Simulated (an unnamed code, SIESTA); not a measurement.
An unnamed-code input for a self-consistent single point of TcN (F-43m, 2 atoms in the cell) (DFT, PBEsol, plane waves, PAW files):

Unnamed-code input:
```yaml
# TcN
crystal:
  lattice:
    - [0.00000000, 2.29539500, 2.29539500]
    - [2.29539500, 0.00000000, 2.29539500]
    - [2.29539500, 2.29539500, 0.00000000]
  atoms:
    - { symbol: Tc, position: [0.00000000, 0.00000000, 0.00000000] }
    - { symbol: N, position: [0.75000000, 0.75000000, 0.75000000] }
kpoints:
  mp_grid:
    grid: [8, 8, 8]
hamiltonian:
  xc: pbesol
  pseudopotentials:
    paw: { folder: ./paw }
    kind: paw
scf:
  occupations:
    method: gaussian
    width: 0.272
output:
  forces: true
  eigenvalues: true
  stress: true
```

Problem. Translate this input to SIESTA.

Solution. One input that does it (others would too):

```
# files in the folder: Tc.psml N.psml (PseudoDojo PBEsol standard)
SystemName  TcN
SystemLabel tcn

NumberOfAtoms                2
NumberOfSpecies              2
%block ChemicalSpeciesLabel
  1 43 Tc
  2 7 N
%endblock ChemicalSpeciesLabel
LatticeConstant              1.0 Ang
%block LatticeVectors
     0.000000000    2.295395000    2.295395000
     2.295395000    0.000000000    2.295395000
     2.295395000    2.295395000    0.000000000
%endblock LatticeVectors
AtomicCoordinatesFormat      ScaledCartesian
%block AtomicCoordinatesAndAtomicSpecies
     0.000000000    0.000000000    0.000000000  1
     3.443092500    3.443092500    3.443092500  2
%endblock AtomicCoordinatesAndAtomicSpecies

XC.functional                GGA
XC.authors                   PBEsol
PAO.BasisSize                TZP
PAO.EnergyShift              0.005 Ry
MeshCutoff                   350 Ry
%block kgrid.MonkhorstPack
    8   0   0  0.0
    0   8   0  0.0
    0   0   8  0.0
%endblock kgrid.MonkhorstPack
OccupationFunction           MP
OccupationMPOrder            0
ElectronicTemperature        0.272 eV

MaxSCFIterations             150
SCF.Mixer.Method             Broyden
SCF.Mixer.Weight             0.25
SCF.Mixer.History            6
SCF.DM.Tolerance             1.0E-04
Diag.ParallelOverK           true
WriteForces                  true
```

Basis settings and potentials, where a program has them, do not carry over. This input uses DFT, GGA PBEsol, numerical atomic orbitals TZP, PseudoDojo PBEsol standard norm-conserving potentials (rewritten from UPF to PSML). Both were run: pressure -10.95 GPa in the unnamed code and -6.82 in SIESTA. The unnamed code's pressure is the one without its finite-basis correction.

On SIESTA: the starting cell comes from a database of computed structures (which also holds hypothetical and non-ambient phases and stackings), without a prior relaxation at this level. Spin polarisation is off. Values carry the incompleteness of an atom-centred basis. With a pressure of about -7 GPa the cell is away from its equilibrium volume at this level.

On the unnamed code: the starting cell comes from a database of computed structures (which also holds hypothetical and non-ambient phases and stackings), without a prior relaxation at this level. Spin polarisation is off. With a pressure of about -11 GPa the cell is away from its equilibrium volume at this level.
